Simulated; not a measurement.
Functionals compared on the (100) surface of zinc-blende GaP in its 1x1 cell (cut with top plane P, bottom plane P), relaxed from an ideal cut (the real face may reconstruct), outermost plane spacing 1.38 Å in the ideal cut (one of several cuts of this face), with 1 P a cell over the bulk's ratio, in the program (plane waves, PAW). The structure was relaxed with PBE; the other rows are single points on it, each with its references at the same level. Cutoff 420 eV (500 eV for r2SCAN).

Slab: 9 atoms, Ga4P5, 11.0 Å thick at the start; k 7x7x1, smearing 0.025 eV, dipole-corrected; all atoms relaxed; start symmetry kept, larger cells not searched; spin-polarised from one start with parallel moments (other orders not tried), ending with about 0.4 μB a cell, a value that depends on the mesh; orders that need a larger cell were not tried, no spin-orbit, no U. The slab shows no gap on its mesh. The ionisation potential is counted from the bulk's valence band edge, lined up with the slab's inside; it is smaller than the work function because the Fermi level of this thin, metallic slab lies below that edge, unlike in an ordinary gapped semiconductor. These notes are the PBE run's. r2SCAN: The program's check for a lower electronic state was not made.

```csv
functional,work function of the top face (eV),ionisation potential (eV),rough cost of the single point
PBE,6.24,6.05,–
LDA,6.40,6.18,roughly 3 core-minutes
PBEsol,6.25,6.04,about 2.9 core-minutes (a rough figure)
RPBE,6.19,6.01,very roughly 2.8 core-minutes
r2SCAN,6.48,6.31,around 5 core-minutes (rough)
```

The program is a code for electronic structure.
